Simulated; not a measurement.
Start from LiCl in the rock salt structure (space group Fm-3m, No. 225).

```yaml
crystal:
  lattice:
    - [0.00000, 2.57519, 2.57519]
    - [2.57519, 0.00000, 2.57519]
    - [2.57519, 2.57519, 0.00000]
  atoms:
    - { symbol: Li, position: [0.00000, 0.00000, 0.00000] }
    - { symbol: Cl, position: [0.50000, 0.50000, 0.50000] }
```

Cartesian axes are those of the cell as printed.

Level of theory: PBE/PAW, scalar-relativistic without spin-orbit coupling.

Strains are applied to the cell and any free atomic positions relax.

One change was made to it. Results:

```json
[
 {"quantity": "band gap", "base": "6.26 eV", "after": "6.05 eV"},
 {"quantity": "pressure (mean of the normal stresses, compression positive)", "base": "0.00 GPa", "after": "-0.83 GPa"},
 {"quantity": "gap character", "base": "direct at Γ", "after": "direct at Γ"}
]
```

Question: What was done to the base?
A) uniaxial strain ε_zz = −2.00 %
B) uniaxial strain ε_zz = +3.00 %
C) uniaxial strain ε_zz = +1.00 %

Answer: B, uniaxial strain ε_zz = +3.00 %. For comparison, the band gap in the other runs: uniaxial strain ε_zz = +1.00 % gives 6.19 eV; uniaxial strain ε_zz = −2.00 % gives 6.36 eV.

Stability against distortions was not tested. k-point labels follow each cell's own Brillouin zone.
